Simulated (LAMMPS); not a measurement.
MD of SiO2 (quartz) at zero pressure, 1620 atoms, as a crystal; each row is its own run.

Model: classical MD, pair style tersoff, file SiO.tersoff, run in LAMMPS.

```
T (K)  enthalpy (eV/atom)
-----  ------------------
200               -6.6459
300               -6.6196
1080              -6.4052
1800              -6.2127
2160              -6.1154
2520              -6.0194
2880              -5.9249
```

Q: Fit a straight line, y = a + b x, to these rows (x is the first column, y the second) and predict the run at x = 1440.

A: Least squares gives a = -6.6989 and b = 0.0002696. At x = 1440 the fit predicts -6.3107 eV/atom. The run itself gave -6.3076 ± 0.0004 eV/atom, so the fit is 3.1 meV/atom low.

Caution (rows 1080; 1440; 1800; 2160; 2520; 2880): in nature this polymorph isn't the stable one over the whole range of temperature at this pressure, and short runs keep a crystal in its starting form.

Caution (rows 1080; 1440; 1800; 2160; 2520; 2880): a run this short can hold a crystal over, or a liquid under, the potential's own melting point, which these runs don't give.
